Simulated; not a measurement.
A computed series for Au: response to strain

Base system: Au in the fcc (Cu type) structure (space group Fm-3m, No. 225; a = 4.048 Å; relaxed with 0.1 eV smearing). Axes: x, y, z lie along the cube axes.

Strains are applied to the cell and any free atomic positions relax.

Level of theory: LDA, PAW, 420 eV (scalar-relativistic without spin-orbit coupling).

Candidates:
(a) uniaxial strain ε_zz = −2.50 %
(b) uniaxial strain ε_zz = −1.00 %
(c) uniaxial strain ε_zz = −3.00 %

Notes on the quantities. energy relative to the base: free energy F.

Question: Order them by energy relative to the base, lowest first.

Answer: (b) uniaxial strain ε_zz = −1.00 % (+1.1 meV/atom), (a) uniaxial strain ε_zz = −2.50 % (+7.3 meV/atom), (c) uniaxial strain ε_zz = −3.00 % (+11 meV/atom)

Stability against distortions was not tested.
